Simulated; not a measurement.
## Fault energy of cubic ZnS on sliding a {111} shuffle plane along <112>

Cell of 6 layers at fixed height, atoms free along the normal alone. Materials are held in the type named, stable or not.

Computed with PBE (plane waves to 420 eV, PAW). No spin–orbit coupling; PBE gaps are too small against experiment.

```
slide (a/6<112>)  γ (mJ/m²)
----------------  ---------
0.2                      74
0.4                     278
0.5                     413
0.6                     555
0.8                     782
1.25                    [?]
1.5                     [?]
1.75                   1130
```

### Question
Some entries are withheld; supply them.

### Answer

- 1.25, γ (mJ/m²): 831
- 1.5, γ (mJ/m²): 919
